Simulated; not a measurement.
## 4 layers of PbI2, started at parallel, shifted by (1/3,2/3) (PbI2 octahedral (1T); facing atoms over hollows or bridges)

All values below come from PBE+D3(BJ) (plane waves to 420 eV, PAW). Spin–orbit coupling is left out; with elements this heavy it can move edges by tenths of an eV. Its k-point mesh 9×9×1, Fermi–Dirac width 0.01 eV. A dipole correction is on.

* **gap between facing atomic planes**: 3.28, 3.27, 3.28 Å
* **step of the vacuum level across the stack (top less bottom)**: 0.00 eV
* **PBE gap over the mesh and listed points off it**: 2.31 eV, direct
* **valence and conduction edges under the vacuum level of the lower face**: 6.12 and 3.81 eV

```
CELL_PARAMETERS angstrom
      4.55003     0.00000     0.00000
     -2.27502     3.94044     0.00000
      0.00000     0.00000    42.26000
ATOMIC_POSITIONS crystal
  I  0.66667 0.33333 0.20414
  Pb 0.00000 0.00000 0.24918
  I  0.33333 0.66667 0.29409
  I  0.00000 0.00000 0.37164
  Pb 0.33333 0.66667 0.41648
  I  0.66667 0.33333 0.46132
  I  0.33333 0.66667 0.53868
  Pb 0.66667 0.33333 0.58352
  I  0.00000 0.00000 0.62836
  I  0.66667 0.33333 0.70591
  Pb 0.00000 0.00000 0.75082
  I  0.33333 0.66667 0.79586
```
